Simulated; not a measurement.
# A computed series for SiC: response to strain

Consider SiC (space group P6_3mc, No. 186; a = 3.0941 Å, c = 10.1292 Å). Axes: x lies along a and z along c of the hexagonal cell.

Strains are applied to the cell and any free atomic positions relax; under biaxial strain the out-of-plane vector relaxes too; under stress the whole cell relaxes.

Level of theory: PBE, PAW, cutoff 420 eV, no spin-orbit coupling, earlier PAW set.

```tsv
case	band gap	shortest interatomic distance	smallest direct gap	gap character
base	2.22 eV	1.893 Å	3.34 eV	indirect, Γ → M
biaxial strain −1.66 %, plane normal [001], relaxed out of plane	2.09 eV	1.870 Å	3.28 eV	indirect, Γ → M
biaxial strain −1.54 %, plane normal [001], relaxed out of plane	2.10 eV	1.872 Å	3.28 eV	indirect, Γ → M
biaxial strain −0.90 %, plane normal [001], relaxed out of plane	2.16 eV	1.881 Å	3.31 eV	indirect, Γ → M
uniaxial strain ε_zz = −1.73 %	2.21 eV	1.876 Å	3.40 eV	indirect, Γ → M
uniaxial stress, 0.5 GPa tension along x	2.22 eV	1.893 Å	3.34 eV	indirect, Γ → Y
uniaxial stress, 5 GPa compression along z	2.24 eV	1.886 Å	3.38 eV	indirect, Γ → M
tensor shear ε_xz = +1.93 %	2.03 eV	1.883 Å	3.26 eV	indirect, Γ → V₂
```

Beyond what the load breaks, stability against distortions was not tested. Labels are those of the standard path for the cell's own space group.
